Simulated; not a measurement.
Short convergence ladders for a (110) slab of PdIn (cut from a parent of space group no. 221; 8 atoms in the cell)

```xyz
8
Lattice="3.2597 0.0000 0.0000 0.0000 4.6100 0.0000 0.0000 0.0000 20.9149" Properties=species:S:1:pos:R:3 pbc="T T T"
In     1.6299     2.3050     7.0000
Pd     0.0000     0.0000     7.0000
In     1.6299     0.0000     9.3050
Pd     0.0000     2.3050     9.3050
In     1.6299     2.3050    11.6099
Pd     0.0000     0.0000    11.6099
In     1.6299     0.0000    13.9149
Pd     0.0000     2.3050    13.9149
```

Base method: PBE (plane waves, PAW).

Base settings: basis.ecutwfc = 420 eV; kpoints.mp_grid.grid = 7 5 1; hamiltonian.xc = pbe; hamiltonian.pseudopotentials = {kind: paw} (the program's default PAW files); scf.occupations.method = gaussian; scf.occupations.width = 0.1 eV.

The count of work is k-points × plane waves × bands × iterations; it is no time. Core times come from one kind of shared machine, to one figure; runs under 30 s give none.

**The k-point mesh**

Only quantities that move along the ladder and can be compared are tabulated.

```tsv
kpoints.mp_grid.grid	free energy less the last step's (meV/atom)	largest difference of a force vector from the last step's (eV/Å)	count of work / last	core time / last (rough)
2 2 1	53.81	0.431	0.041	–
3 2 1	-61.67	0.213	0.029	–
4 3 1	-5.09	0.139	0.055	–
5 4 1	17.39	0.067	0.073	–
6 4 1	10.16	0.065	0.098	–
6 5 1	5.90	0.051	0.086	–
7 5 1	-8.68	0.027	0.086	–
9 6 1	-3.17	0.027	0.16	–
10 7 1	-1.16	0.034	0.17	–
12 8 1	1.58	0.031	0.25	–
14 10 1	-1.39	0.023	0.34	0.4
16 12 1	0.71	0.010	0.45	0.4
19 14 1	0.27	0.007	0.57	0.6
22 16 1	-0.08	0.003	0.77	0.4
26 18 1	0.00	0.000	1.0	1
```

Coarsest kpoints.mp_grid.grid that holds the free energy within 0.5 meV/atom of the last step, with all finer ones: 19 14 1; the step before is off by 0.71 meV/atom.

Coarsest kpoints.mp_grid.grid that holds the forces within 0.02 eV/Å of the last step, with all finer ones: 16 12 1, at about 0.4 of the last step's time; the step before is off by 0.023 eV/Å.

**The depth of the slab**

On a (110) slab of PdIn (cut from a parent of space group no. 221; 2 atoms in the cell), and deeper slabs.

Surface energy = (E_slab − N e_bulk)/2A, with e_bulk from the bulk crystal on its finest mesh (286 k-points); errors per atom of slab and bulk, whose meshes differ, grow with N. The bulk cell stands at 5.2 GPa at this level, so the slab is strained in the plane.

The mesh stays at the base's, so the ladder's end is converged at best in this setting alone.

Only quantities that move along the ladder and can be compared are tabulated.

| atoms | unrelaxed surface energy (J/m²) | count of work / last | core time / last (rough) |
|---|---|---|---|
| 2 | 0.732 | 0.028 | – |
| 4 | 0.724 | 0.062 | – |
| 6 | 0.782 | 0.10 | – |
| 8 | 0.716 | 0.16 | – |
| 10 | 0.742 | 0.21 | – |
| 12 | 0.747 | 0.32 | – |
| 14 | 0.761 | 0.41 | – |
| 16 | 0.747 | 0.51 | 0.3 |
| 20 | 0.732 | 0.64 | 0.4 |
| 24 | 0.758 | 1.0 | 1 |

Smallest size that holds the unrelaxed surface energy within 0.02 J/m²: not settled: the last two steps still differ by 0.026 J/m², over half the tolerance, so the ladder does not show it.

On the base run: the starting cell has typed, rounded lattice constants, without a prior relaxation at this level. The slab is cut from that crystal, and its faces are unrelaxed. Its lattice was rescaled by up to half a per cent. Spin polarisation is off.

Keys are those of the program.
